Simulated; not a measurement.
What biaxial strain +1.84 %, plane normal [001], relaxed out of plane does to BN

The reference is BN in the zinc blende structure (space group F-43m, No. 216; a = 3.605 Å). Axes: x, y, z lie along the cube axes.

Modification: biaxial strain +1.84 %, plane normal [001], relaxed out of plane (Cartesian); in-plane vectors clamped, the third vector and the atoms free.

Computed with DFT with PBEsol, PAW potentials and a 420 eV plane-wave cutoff, no spin-orbit coupling, earlier PAW set. Γ-centred 16×16×16 mesh, Fermi–Dirac width 0.05 eV.

| quantity | base | changed | shift |
|---|---|---|---|
| volume per atom | 5.86 Å³ | 6.02 Å³ | +0.166 Å³ |
| energy relative to the base (free energy F) | 0 meV/atom | +11 meV/atom | +11 meV/atom |
| pressure (mean of the normal stresses, compression positive) | -0.01 GPa | -10.22 GPa | -10.21 GPa |
| band gap | 4.29 eV | 3.80 eV | -0.49 eV |
| gap character | – | indirect, Γ → M | – |
| electron mass | 0.89 mₑ along k, 0.29 mₑ across (at X) | 0.86 mₑ along k, 0.30 mₑ across (at X) | – |
| hole mass | – | 0.51 mₑ (at Γ) | – |
| valence-band top at Γ (three highest levels, from the VBM) | 0.00, 0.00, 0.00 eV | 0.00, -0.25, -0.25 eV | – |
| valley order (the lowest conduction-band minima on the path, energy above the VBM, named in the base's zone) | X along ⟨100⟩ 4.29 eV | X along [001] 3.80 eV; X along [100] 4.25 eV | – |
| out-of-plane strain | – | -0.85 % | – |
| ratio −ε⊥/ε∥ | – | 0.46 | – |
| mean in-plane stress (compression positive) | – | -15.3 GPa | – |

Final structure (turned so that z lies along the plane normal):

```
BN
1.0
    2.59611     0.00000     0.00000
    0.00000     2.59611     0.00000
    1.29805    -1.29805     1.78720
N B
1 1
Cartesian
  1.29805   0.00000   0.89360
  0.00000   0.00000   0.00000
```

Masses are band curvatures over ±0.01 Å⁻¹ around the edge. Along k means along the line from Γ to the band edge. No phonon test of stability was made. k-point labels follow each cell's own Brillouin zone.
